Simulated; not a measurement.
# What Li interstitial (started 2.52 Å from the nearest host atom) does to ZnTe

The reference is a 16-atom supercell of ZnTe in the zinc blende structure (space group F-43m, No. 216; a = 6.1791 Å) at its relaxed geometry.

The change: a neutral Li interstitial (started 2.52 Å from the nearest host atom), atoms relaxed at fixed cell, starting from a slightly rattled geometry.

Level of theory: PBE (plane waves to 420 eV, PAW, no spin-orbit coupling). Settings: 4×4×4 k-points, 0.01 eV Fermi–Dirac smearing.

The pressure goes from zero to 1.6 GPa and the largest displacement of a host atom from its site in the perfect cell comes out as 0.06 Å. The final site of the added atom comes out as 4 Zn at 2.73 Å and 6 Te at 3.09 Å.

Final structure:

```
LiZn8Te8
1.0
    0.00000     6.17910     6.17910
    6.17910     0.00000     6.17910
    6.17910     6.17910     0.00000
Te Zn Li
8 8 1
Direct
  0.36805   0.37761   0.37669
  0.36821   0.37753   0.87664
  0.36818   0.87760   0.37666
  0.36811   0.87762   0.87667
  0.86799   0.37765   0.37677
  0.86795   0.37761   0.87679
  0.86798   0.87773   0.37666
  0.86808   0.87755   0.87668
  0.99034   0.99984   0.99893
  0.99042   0.99985   0.50990
  0.99043   0.51078   0.99895
  0.99674   0.50144   0.50047
  0.50129   0.99981   0.99894
  0.49189   0.00613   0.50055
  0.49184   0.50150   0.00521
  0.49185   0.50147   0.50054
  0.11863   0.12731   0.12651
```

Other magnetic orders, which the real material may have, were not ruled out. The cell is small, so the values are those of an ordered compound at a high defect concentration; dilute-limit values will differ. The mesh was chosen for an insulator and is coarse for the gapless case. Starting moments died away, wholly or in part, for Li interstitial (started 2.52 Å from the nearest host atom); another magnetic solution may exist. The defect cell is spin-polarised and ends with 0.0 μB.

The program is a code for electronic structure.
